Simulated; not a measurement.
# H2S on the 1x1 (101) surface of anatase TiO2 (cut with top plane O), one in a 2x1 cell, started at the site 'top O #2'

Host crystal: anatase TiO2, with a band gap (PBE, scalar-relativistic without spin-orbit coupling).

The numbers are results of PBE with D3(BJ) dispersion (plane waves to 420 eV, PAW), not measurements.

Slab: 39 atoms, 9.4 Å thick at the start under the adsorbate (thin: gaps and levels are the slab's own); k 3x4x1, smearing 0.01 eV, dipole-corrected; 14 atoms held, the rest relaxed; no symmetry held; no spin, no spin-orbit, no U. At the end it is bonded to Ti. In D3-corrected PBE this state lies 0.03 eV over the lowest of the starts that converged ('over Ti at depth 1.4 Å').

```
Item                                                                                                                                              Value
--------------------------------------------------------------------------------------  ---------------------------------------------------------------
adsorption energy against H2S(g)                                                                                                               -0.66 eV
gap of the slab on its k-mesh                                                                                                                   2.43 eV
highest filled level below the top vacuum level                                                                                                 6.69 eV
change of the step from the bottom to the top vacuum level, against the clean slab                                                             -0.73 eV
energy released by relaxation                                                                                                                   1.25 eV
height of the binding atom over the mean of the host atoms within 0.3 Å of the top one                                                          1.769 Å
nearest host atoms of the binding atom                                                                           Ti at 2.86 Å, O at 3.21 Å, O at 3.22 Å
largest move of a host atom                                                                                                                      0.10 Å
note                                                                                    in the relaxation the adsorbate left its starting site by 2.0 Å
cost                                                                                                                            roughly 60 core-minutes
```

A negative adsorption energy means that the adsorbate is more stable on the surface than in its reference.
